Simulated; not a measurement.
Starting structure for one H2 on a Al slab with (110) faces (48 atoms a cell, 8 planes), at the in-plane lattice given, started with H 4.2 Å from Al-Al-Al-Al.

```yaml
crystal:
  lattice:
    - [8.10000, 0.00000, 0.00000]
    - [0.00000, 8.59135, 0.00000]
    - [0.00000, 0.00000, 31.00000]
  atoms:
    - { symbol: Al, position: [0.25000, 0.16667, 0.25806] }
    - { symbol: Al, position: [0.75000, 0.16667, 0.25806] }
    - { symbol: Al, position: [0.25000, 0.50000, 0.25806] }
    - { symbol: Al, position: [0.75000, 0.50000, 0.25806] }
    - { symbol: Al, position: [0.25000, 0.83333, 0.25806] }
    - { symbol: Al, position: [0.75000, 0.83333, 0.25806] }
    - { symbol: Al, position: [0.00000, 0.00000, 0.30425] }
    - { symbol: Al, position: [0.50000, 0.00000, 0.30425] }
    - { symbol: Al, position: [0.00000, 0.33333, 0.30425] }
    - { symbol: Al, position: [0.50000, 0.33333, 0.30425] }
    - { symbol: Al, position: [0.00000, 0.66667, 0.30425] }
    - { symbol: Al, position: [0.50000, 0.66667, 0.30425] }
    - { symbol: Al, position: [0.25000, 0.16667, 0.35044] }
    - { symbol: Al, position: [0.75000, 0.16667, 0.35044] }
    - { symbol: Al, position: [0.25000, 0.50000, 0.35044] }
    - { symbol: Al, position: [0.75000, 0.50000, 0.35044] }
    - { symbol: Al, position: [0.25000, 0.83333, 0.35044] }
    - { symbol: Al, position: [0.75000, 0.83333, 0.35044] }
    - { symbol: Al, position: [0.99647, 0.99739, 0.39624] }
    - { symbol: Al, position: [0.50001, 0.00144, 0.39736] }
    - { symbol: Al, position: [0.00354, 0.33680, 0.39746] }
    - { symbol: Al, position: [0.50209, 0.33394, 0.39640] }
    - { symbol: Al, position: [0.99769, 0.66356, 0.39567] }
    - { symbol: Al, position: [0.49655, 0.66422, 0.39630] }
    - { symbol: Al, position: [0.25026, 0.16832, 0.44359] }
    - { symbol: Al, position: [0.75361, 0.17009, 0.44361] }
    - { symbol: Al, position: [0.25187, 0.50037, 0.44252] }
    - { symbol: Al, position: [0.74750, 0.49679, 0.44186] }
    - { symbol: Al, position: [0.24665, 0.83106, 0.44255] }
    - { symbol: Al, position: [0.75051, 0.83520, 0.44363] }
    - { symbol: Al, position: [0.00366, 0.00337, 0.48976] }
    - { symbol: Al, position: [0.50165, 0.00013, 0.48865] }
    - { symbol: Al, position: [0.99732, 0.33004, 0.48805] }
    - { symbol: Al, position: [0.49676, 0.33125, 0.48881] }
    - { symbol: Al, position: [0.00076, 0.66873, 0.48986] }
    - { symbol: Al, position: [0.50369, 0.66997, 0.48972] }
    - { symbol: Al, position: [0.25142, 0.16656, 0.53478] }
    - { symbol: Al, position: [0.74715, 0.16330, 0.53425] }
    - { symbol: Al, position: [0.24689, 0.49811, 0.53506] }
    - { symbol: Al, position: [0.75101, 0.50225, 0.53608] }
    - { symbol: Al, position: [0.25370, 0.83655, 0.53586] }
    - { symbol: Al, position: [0.75118, 0.83299, 0.53472] }
    - { symbol: Al, position: [0.99700, 0.99658, 0.58045] }
    - { symbol: Al, position: [0.49704, 0.99832, 0.58132] }
    - { symbol: Al, position: [0.00125, 0.33576, 0.58229] }
    - { symbol: Al, position: [0.50370, 0.33645, 0.58200] }
    - { symbol: Al, position: [0.00094, 0.66609, 0.58086] }
    - { symbol: Al, position: [0.49686, 0.66321, 0.58047] }
    - { symbol: H, position: [0.25000, 0.87640, 0.69430] }
    - { symbol: H, position: [0.25000, 0.79027, 0.69430] }
```

All values below come from PBE (plane waves to 420 eV, PAW).

Model: 50-atom slab, 4x4x1 mesh, Fermi-Dirac 0.1 eV, dipole correction, 18 atoms held, the rest relaxed; no symmetry held; no spin, no spin-orbit, no U, no dispersion correction.

Question: Relax this start: what structure results, and what is the energy change?

Answer: the energy falls by 0.21 eV. Largest moves (Å, atoms counted from 1):

```
atom     Δx     Δy    Δz
----  -----  -----  ----
Al38   0.02   0.03  0.16
Al42  -0.01   0.00  0.14
Al37  -0.01   0.00  0.14
Al39   0.02   0.02  0.13
Al41  -0.03  -0.03  0.11
Al28   0.02   0.03  0.11
Al33   0.02   0.03  0.10
Al40  -0.01  -0.02  0.10
Al29   0.03   0.02  0.08
Al27  -0.02   0.00  0.09
Al32  -0.01   0.00  0.08
Al34   0.03   0.02  0.08
H50    0.00   0.00  0.07
H49    0.00   0.01  0.07
```

Path of the relaxation:

```csv
step,E − E_final (eV),largest force component (eV/Å)
1,0.207,0.392
2,0.008,0.088
3,0.001,0.035
4,0.000,0.003
```
